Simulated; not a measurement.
## The (30-32) surface of hcp Sc in its 1x1 cell, outermost plane spacing 0.90 Å in the ideal cut

Calculation: PBE (plane waves to 420 eV, PAW).

Set-up: 24 atoms, 9.9 Å thick at the start (thin: gaps and levels are the slab's own); mesh 11x3x1; 0.1 eV smearing; dipole correction on; all atoms relaxed; symmetry of the start imposed; no spin, no spin-orbit, no U.

```
Property                                                    Value
-----------------------------------  ----------------------------
surface energy (mean of both faces)                     1.23 J/m²
surface energy before relaxation                        1.28 J/m²
work function of the top face                             3.39 eV
energy released by relaxation                             0.32 eV
cost                                 very roughly 10 core-minutes
```
